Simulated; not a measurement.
Start of a relaxation of (In,B)As alloy cell In7As8B (zinc blende start), prepared with a machine-learned potential:

```
CELL_PARAMETERS angstrom
      0.00000     6.00309     6.00309
      6.00309     0.00000     6.00309
      6.00309     6.00309     0.00000
ATOMIC_POSITIONS crystal
  In 0.98742 0.01258 0.98742
  In 0.98742 0.01258 0.51258
  In 0.00000 0.50000 0.00000
  In 0.98742 0.48742 0.51258
  In 0.51258 0.01258 0.98742
  B  0.50000 0.00000 0.50000
  In 0.51258 0.48742 0.98742
  In 0.51258 0.48742 0.51258
  As 0.12751 0.11747 0.12751
  As 0.19296 0.10235 0.60235
  As 0.12751 0.62751 0.12751
  As 0.12751 0.62751 0.61746
  As 0.60235 0.10235 0.19296
  As 0.60235 0.10235 0.60235
  As 0.61746 0.62751 0.12751
  As 0.60235 0.69296 0.60235
```

Computed with PBE (plane waves to 420 eV, PAW). Scalar-relativistic, without spin–orbit coupling. Its k-point mesh 4×4×4, Fermi–Dirac width 0.01 eV.

Held fixed: nothing of the cell; free forces relaxed under 0.03 eV/Å.

What does it relax into, and how much energy is released?

The energy falls by 0.662 eV, and the end has space group F-43m, which the start had and the run cannot lower.

```
CELL_PARAMETERS angstrom
      0.00000     6.02324     6.02324
      6.02324     0.00000     6.02324
      6.02324     6.02324     0.00000
ATOMIC_POSITIONS crystal
  In 0.99873 0.00127 0.99873
  In 0.99873 0.00127 0.50127
  In 0.00000 0.50000 0.00000
  In 0.99873 0.49873 0.50127
  In 0.50127 0.00127 0.99873
  B  0.50000 0.00000 0.50000
  In 0.50127 0.49873 0.99873
  In 0.50127 0.49873 0.50127
  As 0.12488 0.12536 0.12488
  As 0.17586 0.10805 0.60805
  As 0.12488 0.62488 0.12488
  As 0.12488 0.62488 0.62536
  As 0.60805 0.10805 0.17586
  As 0.60805 0.10805 0.60805
  As 0.62536 0.62488 0.12488
  As 0.60805 0.67586 0.60805
```
